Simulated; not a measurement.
**(GaN)9/(TaN)5 rock salt (001) superlattice on GaN (GaN and TaN held in this type, which need not be the stable form)**

A (001) superlattice of 9 layers of GaN and 5 of TaN (both in the rock salt type), in-plane lattice that of GaN; the cell holds Ga9N14Ta5 (GaN and TaN held in this type, which need not be the stable form).

Level of theory: PBE (plane waves to 420 eV, PAW). Scalar-relativistic, without spin–orbit coupling; the runs are not spin-polarised. Its k-point mesh 12×12×2, Fermi–Dirac width 0.05 eV.

- period = 31.66 Å
- in-plane lattice vector = 3.018 Å
- strain of bulk TaN held on this lattice, in plane and along the normal = -3.38 %, then +2.06 %
- band offsets = not given, since the middle of a layer isn't like its bulk (the averaged potential bends, or planes rumple or pair)

```yaml
crystal:
  lattice:
    - [3.01810, 0.00000, 0.00000]
    - [0.00000, 3.01810, 0.00000]
    - [0.00000, 0.00000, 31.65692]
  atoms:
    - { symbol: Ga, position: [0.00000, 0.00000, 0.00337] }
    - { symbol: N, position: [0.50000, 0.50000, 0.99353] }
    - { symbol: Ga, position: [0.50000, 0.50000, 0.07449] }
    - { symbol: N, position: [0.00000, 0.00000, 0.06807] }
    - { symbol: Ga, position: [0.00000, 0.00000, 0.14394] }
    - { symbol: N, position: [0.50000, 0.50000, 0.14001] }
    - { symbol: Ga, position: [0.50000, 0.50000, 0.21211] }
    - { symbol: N, position: [0.00000, 0.00000, 0.21045] }
    - { symbol: Ga, position: [0.00000, 0.00000, 0.27975] }
    - { symbol: N, position: [0.50000, 0.50000, 0.27975] }
    - { symbol: Ga, position: [0.50000, 0.50000, 0.34739] }
    - { symbol: N, position: [0.00000, 0.00000, 0.34904] }
    - { symbol: Ga, position: [0.00000, 0.00000, 0.41555] }
    - { symbol: N, position: [0.50000, 0.50000, 0.41949] }
    - { symbol: Ga, position: [0.50000, 0.50000, 0.48501] }
    - { symbol: N, position: [0.00000, 0.00000, 0.49143] }
    - { symbol: Ga, position: [0.00000, 0.00000, 0.55613] }
    - { symbol: N, position: [0.50000, 0.50000, 0.56597] }
    - { symbol: Ta, position: [0.50000, 0.50000, 0.63591] }
    - { symbol: N, position: [0.00000, 0.00000, 0.63051] }
    - { symbol: Ta, position: [0.00000, 0.00000, 0.70104] }
    - { symbol: N, position: [0.50000, 0.50000, 0.71034] }
    - { symbol: Ta, position: [0.50000, 0.50000, 0.77975] }
    - { symbol: N, position: [0.00000, 0.00000, 0.77975] }
    - { symbol: Ta, position: [0.00000, 0.00000, 0.85846] }
    - { symbol: N, position: [0.50000, 0.50000, 0.84916] }
    - { symbol: Ta, position: [0.50000, 0.50000, 0.92358] }
    - { symbol: N, position: [0.00000, 0.00000, 0.92899] }
```
